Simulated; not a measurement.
Start from MgS in the rock salt structure (space group Fm-3m, No. 225; a = 5.230 Å). Axes: x, y, z lie along the cube axes.

The values are results of PBE, no spin-orbit coupling, not measurements.

Modification: the cell is stretched by 1.50 % along z with no lateral relaxation; the atoms relax in the strained cell.

Task: Predict the stress tensor and what it implies for the stiffness.

Result: Stress of the strained cell less that of the base (GPa, compression positive):
```
  -0.60    0.00    0.00
   0.00   -0.60    0.00
   0.00    0.00   -1.90
```

Then −Δσ_ii/ε with ε = 0.0150 gives secant stiffness values (nonlinear terms included at this strain): C33 ≈ 127 GPa, C13 ≈ 40 GPa and C23 ≈ 40 GPa.

Stability against distortions was not tested.
